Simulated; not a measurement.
Tunnelling through a barrier is set by its complex band structure: the current falls as exp(−2κd) with the smallest κ.

Given:

```
CELL_PARAMETERS angstrom
      5.13396     0.00000     0.00000
      0.00000    13.81630     0.00000
      2.56698    -4.60543     1.48205
ATOMIC_POSITIONS crystal
  Li 0.00000 0.28322 0.00000
  Li 0.00000 0.78322 0.00000
  Ta 0.00000 0.99946 0.00000
  Ta 0.00000 0.49946 0.00000
  O  0.61016 0.61431 0.13742
  O  0.64226 0.22447 0.96790
  O  0.74758 0.86673 0.89468
  O  0.25242 0.11431 0.13742
  O  0.38984 0.72447 0.96790
  O  0.35774 0.36673 0.89468
```

Space group of this cell: R3c. The cell is taken as given; by r2SCAN its mean pressure is -0.8 GPa.

Transport runs along the normal of the first two printed cell vectors, the (100) plane of the conventional cell.

No gap correction and no spin-orbit coupling; mid-gap values are interpolated between computed energies.

Question: Estimate the band gap and the smallest decay constant κ at mid-gap that r2SCAN returns for this system.

Answer: Gap 4.33 eV on a 20×20×20 mesh; κ = 0.417 1/Å, at (0.000, 0.250) of the in-plane reciprocal vectors. At the zone centre, at the nearest computed energy, the slowest state has κ = 0.44 1/Å.
